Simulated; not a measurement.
Defect migration in BeS (F-43m): interstitial Cu, charge state +1. Level of theory: PBE, PAW (plane waves to 420 eV).

64-site cell at the relaxed PBE lattice, a 2×2×2 k-point mesh shifted by half a step, smearing 0.01 eV, spin-restricted, no finite-size correction. Energies are static. The charge state is imposed; whether it is stable for some Fermi level was not computed. Sites that were not tried may lie lower.

The step: Cu moves alone to another site. Atoms about the jump, Cartesian Å from the middle of the jump, before and after:

```json
[
 {"atom": "Cu1", "x0": "0.61", "y0": "0.61", "z0": "0.61", "x1": "-0.61", "y1": "-0.61", "z1": "-0.61"},
 {"atom": "S2", "x0": "-1.87", "y0": "0.61", "z0": "0.61", "x1": "-1.89", "y1": "0.68", "z1": "0.68"},
 {"atom": "S3", "x0": "0.61", "y0": "0.61", "z0": "-1.86", "x1": "0.67", "y1": "0.68", "z1": "-1.89"},
 {"atom": "S4", "x0": "0.61", "y0": "-1.87", "z0": "0.61", "x1": "0.67", "y1": "-1.89", "z1": "0.68"},
 {"atom": "Be5", "x0": "-0.69", "y0": "1.91", "z0": "-0.69", "x1": "-0.61", "y1": "1.91", "z1": "-0.61"},
 {"atom": "Be6", "x0": "-0.69", "y0": "-0.69", "z0": "1.91", "x1": "-0.61", "y1": "-0.61", "z1": "1.91"},
 {"atom": "Be7", "x0": "1.91", "y0": "-0.69", "z0": "-0.69", "x1": "1.91", "y1": "-0.61", "z1": "-0.61"},
 {"atom": "S8", "x0": "-1.83", "y0": "-1.83", "z0": "-1.83", "x1": "-1.89", "y1": "-1.89", "z1": "-1.89"},
 {"atom": "Be9", "x0": "-3.07", "y0": "-0.63", "z0": "-0.63", "x1": "-3.12", "y1": "-0.61", "z1": "-0.61"},
 {"atom": "Be10", "x0": "-0.63", "y0": "-0.63", "z0": "-3.06", "x1": "-0.61", "y1": "-0.61", "z1": "-3.12"},
 {"atom": "Be11", "x0": "-0.63", "y0": "-3.07", "z0": "-0.63", "x1": "-0.61", "y1": "-3.12", "z1": "-0.61"},
 {"atom": "Be12", "x0": "1.91", "y0": "1.91", "z0": "1.91", "x1": "1.83", "y1": "1.84", "z1": "1.84"},
 {"atom": "S13", "x0": "0.61", "y0": "3.08", "z0": "0.61", "x1": "0.62", "y1": "3.06", "z1": "0.62"},
 {"atom": "S14", "x0": "0.61", "y0": "0.61", "z0": "3.09", "x1": "0.62", "y1": "0.62", "z1": "3.06"},
 {"atom": "S15", "x0": "3.08", "y0": "0.61", "z0": "0.61", "x1": "3.06", "y1": "0.62", "z1": "0.62"}
]
```

Where do these atoms stand at the saddle point, and how high is it?


| atom | x | y | z |
|---|---|---|---|
| Cu1 | -0.07 | -0.06 | -0.06 |
| S2 | -1.98 | 0.66 | 0.65 |
| S3 | 0.66 | 0.65 | -1.97 |
| S4 | 0.65 | -1.97 | 0.66 |
| Be5 | -0.68 | 2.00 | -0.64 |
| Be6 | -0.65 | -0.67 | 2.00 |
| Be7 | 1.99 | -0.64 | -0.67 |
| S8 | -1.82 | -1.81 | -1.81 |
| Be9 | -3.11 | -0.61 | -0.62 |
| Be10 | -0.62 | -0.62 | -3.10 |
| Be11 | -0.63 | -3.10 | -0.62 |
| Be12 | 1.82 | 1.82 | 1.82 |
| S13 | 0.60 | 3.07 | 0.61 |
| S14 | 0.60 | 0.61 | 3.07 |
| S15 | 3.06 | 0.61 | 0.61 |
It lies 0.28 eV above the start and 0.30 eV above the end. The check of the saddle point's order was inconclusive, and it lies on a symmetry element of the cell, where a band can be held.
